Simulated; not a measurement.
The reference is a 16-atom supercell of ZnCu2SnSe4 (space group I-4, No. 82; a = 5.699 Å, c = 11.382 Å) at its relaxed geometry.

The values are results of Kohn–Sham DFT with the r2SCAN functional, run with PAW and 500 eV plane waves, scalar-relativistic without spin-orbit coupling, not measurements.

For the base:

| Item | Value |
|---|---|
| Mean distance from the defect site to its nearest host atoms | 242 pm |
| Pressure | 0.0 GPa |

Perturbation: one Cu atom is replaced by Ni, atoms relaxed at fixed cell, starting from a slightly rattled geometry.

Tabulated Pauling electronegativity and covalent radius: Cu 1.90, 1.32 Å; Ni 1.91, 1.24 Å.

Q: What does the calculation give for the mean distance from the defect site to its nearest host atoms and pressure after the change?

A: The mean distance from the defect site to its nearest host atoms decreases by 3.3 pm, from 242 pm to 238 pm; the pressure is still 0.0 GPa.

The magnetic state is the one reached from the starting moments; the real material's order can differ, and small cells can't hold many antiferromagnetic ones. In so small a cell the defect repeats every few ångströms: this is an ordered compound, not a dilute defect. The mesh was chosen for an insulator and is coarse for the gapless case. Spin-polarised in the final run: Ni on a Cu site; the other runs are not. The defect cell is spin-polarised and ends with 1.1 μB.
